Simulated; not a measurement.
BaZrO3 under a change: biaxial strain −2.50 %, plane normal [111], relaxed out of plane

The parent structure is BaZrO3 in the cubic perovskite structure (space group Pm-3m, No. 221; a = 4.227 Å). Axes: x, y, z lie along the cube axes.

Modification: biaxial strain −2.50 %, plane normal [111], relaxed out of plane (Cartesian); in-plane vectors clamped, the third vector and the atoms free.

Computed with PBE, PAW, 420 eV (without spin-orbit coupling). Γ-centred 8×8×8 mesh, Fermi–Dirac width 0.05 eV.

The volume per atom decreases by 0.47 Å³ to 14.64 Å³ and the space group changes from Pm-3m (No. 221) to R-3m (No. 166). The shortest interatomic distance falls by 0.0211 Å, from 2.114 Å to 2.092 Å and the energy rises by 18 meV/atom. The pressure (mean of the normal stresses, compression positive) grows by 5.068 GPa to 5.07 GPa and the band gap decreases by 0.11 eV (3.18 eV → 3.07 eV). The gap character is indirect, T → Γ and the smallest direct gap decreases by 0.168 eV to 3.24 eV. The out-of-plane strain amounts to +1.94 % and the ratio −ε⊥/ε∥ is 0.77. The mean in-plane stress (compression positive) is +7.6 GPa.

Final structure (turned so that z lies along the plane normal):

```
BaZrO3
1.0
    5.82865     0.00000     0.00000
    2.91433     5.04776     0.00000
    2.91433    -1.68259     2.48783
Ba Zr O
1 1 3
Direct
  0.00000   0.00000   0.00000
  0.00000   0.50000   0.50000
  0.50000   0.00000   0.00000
  0.00000   0.50000   0.00000
  0.50000   0.50000   0.00000
```

Stability against distortions was not tested. k-point labels follow each cell's own Brillouin zone.
